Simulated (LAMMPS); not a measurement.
Symmetric tilt boundaries about [111] in Cu (fcc) at 0 K, each the lowest of many starting structures.

Level of theory: classical force field (static), pair style eam/alloy, file CuNi.eam.alloy (LAMMPS).

```json
[
 {"rotation (°)": "17.9", "energy": "0.797 J/m²", "Σ": "31", "excess volume": "0.24 Å", "plane": "(7 4 -11)"},
 {"rotation (°)": "21.8", "energy": "0.776 J/m²", "Σ": "21", "excess volume": "0.25 Å", "plane": "(4-51)"},
 {"rotation (°)": "27.8", "energy": "0.879 J/m²", "Σ": "13", "excess volume": "0.28 Å", "plane": "(52-7)"},
 {"rotation (°)": "32.2", "energy": "0.882 J/m²", "Σ": "39", "excess volume": "0.28 Å", "plane": "(5-72)"},
 {"rotation (°)": "38.2", "energy": "0.849 J/m²", "Σ": "7", "excess volume": "0.14 Å", "plane": "(41-5)"},
 {"rotation (°)": "50.6", "energy": "0.856 J/m²", "Σ": "37", "excess volume": "0.21 Å", "plane": "(10 1 -11)"}
]
```
